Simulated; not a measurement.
The starting structures come from a database of crystals and need not be the phases stable at ambient conditions.

 Where the default PAW files enter, the runs use the earlier of the program's two default sets.

Consider the following.

```xyz
14
Lattice="6.5210 0.0000 0.0000 0.0000 6.5210 0.0000 3.2605 -3.2605 4.6110" Properties=species:S:1:pos:R:3 pbc="T T T"
Cd     6.5210     3.2605     2.3055
Cd     0.0000     0.0000     0.0000
In     8.1512     0.0000     3.4583
In     3.2605     1.6302     1.1528
In     4.8907     0.0000     3.4583
In     3.2605     4.8907     1.1528
O      3.2605     1.4574     3.3361
O      1.8030     3.2605     1.0306
O      3.2605    -1.4574     3.3361
O      4.7179     3.2605     1.0306
O      4.7179     0.0000     1.2749
O      6.5210    -1.4574     3.5805
O      1.8030     0.0000     1.2749
O      6.5210     1.4574     3.5805
```

Space group of this cell: Fd-3m, spinel. The cell is taken as given; by r2SCAN its mean pressure is -0.9 GPa.

Level of theory: r2SCAN (plane waves, PAW).

The current runs along the normal of the first two printed vectors; no spin-orbit coupling. Scaled by the factor s: both lengths across the current (ions clamped). Meshes 8×8×8 and 6×6 across the current in all rows.

| s | mean pressure (GPa) | slowest mid-gap decay constant κ (1/Å) |
|---|---|---|
| 0.98 | 5.9 | ? |
| 1.00 | -0.9 | 0.163 |
| 1.02 | -6.2 | 0.147 |

**Question.** Take the slope of the slowest mid-gap decay constant κ against ln s from the two given rows, extrapolate to s = 0.98, and say what the run there gives.

**Answer.** Slope = (0.147 − 0.163) / ln 1.02 = -0.808 1/Å. The line gives 0.163 + (-0.808) × ln 0.98 = 0.179 1/Å. The run gives 0.179 1/Å, as the line does.
